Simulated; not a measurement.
Surface dipole of O on the unreconstructed (100) surface of rock-salt TiC (top plane C + Ti) against coverage, at the site 'top C', the lowest in the largest cell among the sites where it stayed whole and in place in three cells or more (slabs this thin don't tell apart sites within some 0.05 eV). Each cell holds one O; the change of the work function counts from the clean slab in the same cell, the adsorption energy from ½ O2(g) (no zero-point or thermal terms).

Calculation: PBE (plane waves to 420 eV, PAW).

Slabs of 4 planes (6.6 Å), the lower half held, dipole-corrected, Fermi-Dirac smearing 0.1 eV, no spin-orbit coupling. Symmetry kept O on the fourfold axis above C, free to move only along the normal, so a lower position off the axis isn't ruled out.

```csv
area an adsorbate A (Å²),k-mesh,Δφ (eV),E_ads (eV),height (Å),moment of the cell (μB)
84.5,4x4,0.15,-1.94,1.29,0.00
37.6,5x5,0.33,-1.93,1.28,0.00
9.4,10x10,1.06,-1.99,1.31,0.00
```

**Question.** Work out the dipole that each adsorbate adds along the outward normal, from the Helmholtz relation, and say how it changes with coverage.

**Answer.** A sheet of dipoles p at n = 1/A per area shifts the vacuum level, Δφ = −e n p/ε₀, so p = −ε₀ A Δφ/e with ε₀ = 0.005526 e/(V·Å) and 1 e·Å = 4.803 D. A = 84.5 Å²: p = -0.070 e·Å = -0.34 D. A = 37.6 Å²: p = -0.069 e·Å = -0.33 D. A = 9.4 Å²: p = -0.055 e·Å = -0.26 D. The dipole points into the surface at the lowest coverage (positive end inward, raising the work function) and keeps 79 % of that size in the densest layer.

Depolarisation. In Topping's model the dipoles weaken each other as p = p₀/(1 + κ α n^(3/2)), with κ near 9 for a square net and 11 × (√3/2)^(3/2) ≈ 8.9 for a triangular one, so 1/p is a line in n^(3/2). The least-squares line through the cells n × n (rows such as 2 × 1 have another κ) gives p₀ = -0.34 D and α = 0.9 Å³ (κ = 9); it meets the rows within 1 %, with 3 points for two parameters, which is no strong test.

Binding. From the thinnest to the densest layer E_ads moves by -0.05 eV: the two ends are alike, and the rows between don't fall in order. The slabs are thin and the meshes differ from cell to cell, which leaves some hundredths of an eV open.
